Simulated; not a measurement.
**The (100) surface of silicon, 2x1 nearly flat dimers with CH3 on every atom (bottom of the slab: monofluoride dimers)**

These are HSE06, at the PBE geometry (plane waves to 420 eV, PAW) values and carry that method's errors.

Slab: 26 atoms with caps and methyl groups (thin: gaps and levels are the slab's own); k 2x4x1, smearing 0.025 eV, dipole-corrected; single point; on the structure that PBE left under its start's symmetry; no spin, no spin-orbit, no U. It is one candidate, not shown to be the stable structure of the face.

* **gap of the slab on its k-mesh**: 1.63 eV
* **highest filled level below the top vacuum level**: 4.39 eV
* **cost**: roughly 28 core-minutes
